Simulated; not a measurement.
The structure below was relaxed with r2SCAN (plane waves to 500 eV, PAW, no SOC), at pressure 9 GPa.

```yaml
crystal:
  lattice:
    - [-1.87005, 1.87005, 4.18010]
    - [1.87005, -1.87005, 4.18010]
    - [1.87005, 1.87005, -4.18010]
  atoms:
    - { symbol: Al, position: [0.50000, 0.50000, 0.00000] }
    - { symbol: Al, position: [0.75000, 0.25000, 0.50000] }
    - { symbol: Al, position: [0.25000, 0.75000, 0.50000] }
    - { symbol: Ti, position: [0.00000, 0.00000, 0.00000] }
```

Find the space group and the Wyckoff positions.

Space group I4/mmm (No. 139); a = 3.7401 Å, b = 3.7401 Å, c = 8.3602 Å, α = 90.00°, β = 90.00°, γ = 90.00°

| atom | site | symmetry | x | y | z |
|---|---|---|---|---|---|
| Al | 2b | 4/mmm | 0.0000 | 0.0000 | 0.5000 |
| Al | 4d | -4m2 | 0.0000 | 0.5000 | 0.2500 |
| Ti | 2a | 4/mmm | 0.0000 | 0.0000 | 0.0000 |

Describe the coordination.

The crystal has 8 atoms in its conventional cell. Conventional cell: a = b = 3.7401 Å, c = 8.3602 Å, α = β = γ = 90.00°. Al1 sees 4 Ti at 2.645 Å and 8 Al at 2.805 Å (cuboctahedral). Al2 is surrounded by 4 Al at 2.645 Å and 4 Al at 2.805 Å and 4 Ti at 2.805 Å (cuboctahedral). Ti is coordinated by 4 Al at 2.645 Å and 8 Al at 2.805 Å and 4 Ti at 3.740 Å. (Neighbours: up to the widest gap in distance over summed covalent radii, below 1.35, at either atom.)

Load acts through the strain it causes; cell and atoms are relaxed under it. Whether these cells are dynamically stable was not tested. No other phases were tried under pressure. The final runs are not spin-polarised. The cell was made from TiAl3 (space group I4/mmm, No. 139) by this change: pressure 9 GPa.

The program is a code for electronic structure.
